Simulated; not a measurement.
Take SiC (space group P6_3mc, No. 186; a = 3.094 Å, c = 10.129 Å) as the base. Axes: x lies along a and z along c of the hexagonal cell.

(Cell as relaxed with PBE.)

Levels (PAW, earlier PAW set): PBE (420 eV, spin-orbit coupling left out); r2SCAN (500 eV, without spin-orbit coupling).

Each level relaxes its own structure.

| base | PBE | r2SCAN |
|---|---|---|
| volume per atom | 10.50 Å³ | 10.33 Å³ |
| lattice parameter a | 3.094 Å | 3.078 Å |
| band gap | 2.22 eV | 2.60 eV |

Now apply this change: a pure shear with ε_xz = ε_zx = 0.0193, atoms relaxed at fixed cell.

```csv
quantity,PBE,r2SCAN
"valley order (the lowest conduction-band minima on the path, energy above the VBM, named in the base's zone)","M (1/2, 1/2, 0) 2.03 eV; M (0, 1/2, 0) 2.11 eV; L (1/2, 1/2, 1/2) 2.45 eV",(withheld)
"valence-band top at Γ (three highest levels, from the VBM)","0.00, -0.13, -0.30 eV",(withheld)
```

Question: Given the PBE results, estimate those of r2SCAN.

Answer: 
- valley order (the lowest conduction-band minima on the path, energy above the VBM, named in the base's zone), r2SCAN: M (1/2, 1/2, 0) 2.40 eV; M (0, 1/2, 0) 2.48 eV; L (1/2, 1/2, 1/2) 2.84 eV
- valence-band top at Γ (three highest levels, from the VBM), r2SCAN: 0.00, -0.13, -0.31 eV

Both order the valleys alike. Neither level is exact; r2SCAN is the comparison here, not a measurement.

The cells carry an imposed strain or load. Whether these cells are dynamically stable was not tested.
